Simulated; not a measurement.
# A computed series for HfN: response to strain

Start from HfN in the rock salt structure (space group Fm-3m, No. 225; a = 4.526 Å; relaxed with 0.1 eV smearing). Axes: x, y, z lie along the cube axes.

Strains are applied to the cell and any free atomic positions relax; under biaxial strain the out-of-plane vector relaxes too.

Level of theory: r2SCAN (PAW, no spin-orbit coupling).

Candidates:
(a) biaxial strain −3.00 %, plane normal [001], relaxed out of plane
(b) biaxial strain −1.00 %, plane normal [001], relaxed out of plane
(c) biaxial strain −2.50 %, plane normal [001], relaxed out of plane
(d) biaxial strain −1.50 %, plane normal [001], relaxed out of plane
(e) biaxial strain −0.50 %, plane normal [001], relaxed out of plane

Notes on the quantities. in-plane stress: mean in-plane stress (compression positive).

Order them by in-plane stress, highest first.

(a) biaxial strain −3.00 %, plane normal [001], relaxed out of plane (+24.8 GPa), (c) biaxial strain −2.50 %, plane normal [001], relaxed out of plane (+20.0 GPa), (d) biaxial strain −1.50 %, plane normal [001], relaxed out of plane (+11.2 GPa), (b) biaxial strain −1.00 %, plane normal [001], relaxed out of plane (+7.3 GPa), (e) biaxial strain −0.50 %, plane normal [001], relaxed out of plane (+3.5 GPa)

Stability against distortions was not tested. The final runs are not spin-polarised. An odd electron count without spin: HfN.
